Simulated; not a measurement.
(GaP)7/(MgS)7 wurtzite (11-20) superlattice on GaP (GaP and MgS held in this type, which need not be the stable form)

A (11-20) superlattice of 7 layers of GaP and 7 of MgS (both in the wurtzite type), in-plane lattice that of GaP; the cell holds Ga14P14Mg14S14 (GaP and MgS held in this type, which need not be the stable form). Offsets are the edge of MgS less that of GaP.

Levels used, each named beside its values: PBE (plane waves to 420 eV, PAW); HSE06 (plane waves to 420 eV, PAW). Geometries and values that name no level are of the first. Spin–orbit coupling is left out; PBE gaps are too small against experiment. Its k-point mesh 4×4×1, Fermi–Dirac width 0.01 eV. HSE06 ran on meshes of its own (3×3×5); its edges and gaps are taken over the mesh and over extra points off it, mostly where PBE has its edges.

- period: 28.30 Å
- in-plane lattice vector: 6.722 Å
- strain of bulk MgS held on this lattice, in plane and along the normal: -4.27 and -1.49 %, then +3.38 %
- PBE gap of the superlattice over the mesh and listed points off it: 1.66 eV
- valence offset, MgS less GaP (PBE): -1.81 eV
- valence offset, MgS less GaP (HSE06 edges on the PBE line-up): -2.12 eV

```yaml
crystal:
  lattice:
    - [6.72243, 0.00000, 0.00000]
    - [0.00000, 6.39576, 0.00000]
    - [0.00000, 0.00000, 28.30370]
  atoms:
    - { symbol: Ga, position: [0.99119, 0.99592, 0.00553] }
    - { symbol: P, position: [0.00053, 0.36382, 0.00222] }
    - { symbol: Ga, position: [0.67548, 0.49592, 0.00553] }
    - { symbol: P, position: [0.66614, 0.86382, 0.00222] }
    - { symbol: Ga, position: [0.50451, 0.98560, 0.07109] }
    - { symbol: P, position: [0.49578, 0.35975, 0.07082] }
    - { symbol: Ga, position: [0.16215, 0.48560, 0.07109] }
    - { symbol: P, position: [0.17089, 0.85975, 0.07082] }
    - { symbol: Ga, position: [0.00155, 0.98664, 0.13944] }
    - { symbol: P, position: [0.99849, 0.36069, 0.13990] }
    - { symbol: Ga, position: [0.66512, 0.48664, 0.13944] }
    - { symbol: P, position: [0.66817, 0.86069, 0.13990] }
    - { symbol: Ga, position: [0.50133, 0.98698, 0.20821] }
    - { symbol: P, position: [0.49858, 0.36101, 0.20821] }
    - { symbol: Ga, position: [0.16533, 0.48698, 0.20821] }
    - { symbol: P, position: [0.16809, 0.86101, 0.20821] }
    - { symbol: Ga, position: [0.00155, 0.98664, 0.27698] }
    - { symbol: P, position: [0.99849, 0.36069, 0.27652] }
    - { symbol: Ga, position: [0.66512, 0.48664, 0.27698] }
    - { symbol: P, position: [0.66817, 0.86069, 0.27652] }
    - { symbol: Ga, position: [0.50451, 0.98560, 0.34533] }
    - { symbol: P, position: [0.49578, 0.35975, 0.34561] }
    - { symbol: Ga, position: [0.16215, 0.48560, 0.34533] }
    - { symbol: P, position: [0.17089, 0.85975, 0.34561] }
    - { symbol: Ga, position: [0.99119, 0.99592, 0.41090] }
    - { symbol: P, position: [0.00053, 0.36382, 0.41420] }
    - { symbol: Ga, position: [0.67548, 0.49592, 0.41090] }
    - { symbol: P, position: [0.66614, 0.86382, 0.41420] }
    - { symbol: Mg, position: [0.49676, 0.00637, 0.48622] }
    - { symbol: S, position: [0.51880, 0.39115, 0.48451] }
    - { symbol: Mg, position: [0.16991, 0.50637, 0.48622] }
    - { symbol: S, position: [0.14787, 0.89115, 0.48451] }
    - { symbol: Mg, position: [0.99495, 0.00984, 0.55957] }
    - { symbol: S, position: [0.01662, 0.39245, 0.56068] }
    - { symbol: Mg, position: [0.67171, 0.50984, 0.55957] }
    - { symbol: S, position: [0.65005, 0.89245, 0.56068] }
    - { symbol: Mg, position: [0.49699, 0.01059, 0.63448] }
    - { symbol: S, position: [0.51502, 0.39372, 0.63382] }
    - { symbol: Mg, position: [0.16968, 0.51059, 0.63448] }
    - { symbol: S, position: [0.15165, 0.89372, 0.63382] }
    - { symbol: Mg, position: [0.99807, 0.00975, 0.70821] }
    - { symbol: S, position: [0.01417, 0.39320, 0.70821] }
    - { symbol: Mg, position: [0.66860, 0.50975, 0.70821] }
    - { symbol: S, position: [0.65249, 0.89320, 0.70821] }
    - { symbol: Mg, position: [0.49699, 0.01059, 0.78194] }
    - { symbol: S, position: [0.51502, 0.39372, 0.78260] }
    - { symbol: Mg, position: [0.16968, 0.51059, 0.78194] }
    - { symbol: S, position: [0.15165, 0.89372, 0.78260] }
    - { symbol: Mg, position: [0.99495, 0.00984, 0.85685] }
    - { symbol: S, position: [0.01662, 0.39245, 0.85574] }
    - { symbol: Mg, position: [0.67171, 0.50984, 0.85685] }
    - { symbol: S, position: [0.65005, 0.89245, 0.85574] }
    - { symbol: Mg, position: [0.49676, 0.00637, 0.93020] }
    - { symbol: S, position: [0.51880, 0.39115, 0.93191] }
    - { symbol: Mg, position: [0.16991, 0.50637, 0.93020] }
    - { symbol: S, position: [0.14787, 0.89115, 0.93191] }
```
